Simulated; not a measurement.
The parent structure is a 16-atom supercell of BP in the zinc blende structure (space group F-43m, No. 216; a = 4.520 Å) at its relaxed geometry.

Calculations: PBEsol (PAW, scalar-relativistic without spin-orbit coupling).

Base values:

| Item | Result |
|---|---|
| Pressure | 0.0 GPa |

Modification: one P atom is added in the tetrahedral open site whose nearest neighbours are four P atoms, starting 1.96 Å from them, atoms relaxed at fixed cell, starting from a slightly rattled geometry.

Question: What does the calculation give for the pressure, final site of the added atom and largest displacement of a host atom from its site in the perfect cell after the change?

Answer: The pressure goes from zero to 15.9 GPa; the final site of the added atom amounts to 3 B at 1.81–2.30 Å and 4 P at 2.02–2.55 Å; the largest displacement of a host atom from its site in the perfect cell amounts to 1.12 Å.

The cell is small, so the values are those of an ordered compound at a high defect concentration; dilute-limit values will differ. The mesh was chosen for an insulator and is coarse for the gapless case. Starting moments died away, wholly or in part, for P interstitial (started 1.96 Å from the nearest host atom); another magnetic solution may exist. The defect cell is spin-polarised and ends with 0.0 μB.
